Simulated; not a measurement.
Consider the energy of one form of Al over another. The value is E(A) − E(B), in meV per atom.

A: Al (diamond, Fd-3m), 2 atoms in the cell; this is a structure built by hand that this text hasn't matched to a measured one, k-point mesh 18×18×18 on the run's own vectors.
```
CELL_PARAMETERS angstrom
      0.00000     3.02386     3.02386
      3.02386     0.00000     3.02386
      3.02386     3.02386     0.00000
ATOMIC_POSITIONS crystal
  Al 0.25000 0.25000 0.25000
  Al 0.00000 0.00000 0.00000
```

B: Al (fcc, Fm-3m), 1 atom in the cell, k-point mesh 26×26×26 on the run's own vectors.
```yaml
crystal:
  lattice:
    - [0.00000, 2.02052, 2.02052]
    - [2.02052, 0.00000, 2.02052]
    - [2.02052, 2.02052, 0.00000]
  atoms:
    - { symbol: Al, position: [0.00000, 0.00000, 0.00000] }
```

Computed with an electronic-structure code (plane waves, PAW), its PAW set soft_1, cutoff 420 eV. The structures are at rest with PBE. Neutral cells; Fermi-Dirac smearing of at most 0.10 eV in the solids, energies taken to zero width. A dispersion term (D3(BJ), or D4 for r2SCAN) was computed beside these levels and is taken off wherever the name lacks it. Space groups of crystals are read within 0.01 Å. No zero-point or thermal terms. No phonons were computed, so the higher form may be unstable once its symmetry is let go.

### Question
Give the value at the level PBE.

### Answer
749 meV/atom for A less B, so Al (fcc, Fm-3m) (B) lies lower.

The program is a quantum-chemistry and plane-wave code.
